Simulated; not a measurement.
This concerns the energy of one form of SiB6 over another. The value is E(A) − E(B), in meV per atom.

A: SiB6 (R-3m), 14 atoms in the cell; this is a structure built by hand that this text hasn't matched to a measured one, k-point mesh 8×8×8 on the run's own vectors.
```
B6Si
1.0
    3.05077     1.76136     4.03686
   -3.05077     1.76136     4.03686
    0.00000    -3.52272     4.03686
B Si
12 2
Direct
  0.27415   0.82269   0.82269
  0.72585   0.17731   0.17731
  0.82269   0.82269   0.27415
  0.17731   0.17731   0.72585
  0.82269   0.27415   0.82269
  0.17731   0.72585   0.17731
  0.67255   0.98622   0.98622
  0.32745   0.01378   0.01378
  0.98622   0.98622   0.67255
  0.01378   0.01378   0.32745
  0.98622   0.67255   0.98622
  0.01378   0.32745   0.01378
  0.59670   0.59670   0.59670
  0.40330   0.40330   0.40330
```

B: SiB6 (Pm-3m), 7 atoms in the cell; this is a cell whose start was taken from, or built on, an entry of a structure database, and that this text hasn't matched to a measured one, k-point mesh 8×8×8 on the run's own vectors.
```yaml
crystal:
  lattice:
    - [4.13256, 0.00000, 0.00000]
    - [0.00000, 4.13256, 0.00000]
    - [0.00000, 0.00000, 4.13256]
  atoms:
    - { symbol: Si, position: [0.00000, 0.00000, 0.00000] }
    - { symbol: B, position: [0.79983, 0.50000, 0.50000] }
    - { symbol: B, position: [0.20017, 0.50000, 0.50000] }
    - { symbol: B, position: [0.50000, 0.79983, 0.50000] }
    - { symbol: B, position: [0.50000, 0.20017, 0.50000] }
    - { symbol: B, position: [0.50000, 0.50000, 0.79983] }
    - { symbol: B, position: [0.50000, 0.50000, 0.20017] }
```

All numbers come from an electronic-structure code, plane waves with PAW, its PAW set soft_1, cutoff 420 eV, 500 eV for r2SCAN. The structures are at rest with PBE; other levels are single points on them. Neutral cells; Fermi-Dirac smearing of at most 0.05 eV in the solids, energies taken to zero width. The lattices are those relaxed with PBE, so at other levels the solids can be strained, which adds to the spread. A dispersion term (D3(BJ), or D4 for r2SCAN) was computed beside these levels and is taken off wherever the name lacks it. No zero-point or thermal terms. Cells are local rest points, mostly with their start's symmetry. No phonons were computed, so the higher form may be unstable once its symmetry is let go.

Question: Predict the value from PBE.

Answer: -400 meV/atom for A less B, so SiB6 (R-3m) (A) lies lower.

Question: List the value at the remaining levels and say how far they part.

Answer: 
| Method | value (meV/atom) | less PBE |
|---|---|---|
| r2SCAN | -457 | -57 |

The levels shown span 57 meV/atom, from r2SCAN (-457) to PBE (-400).
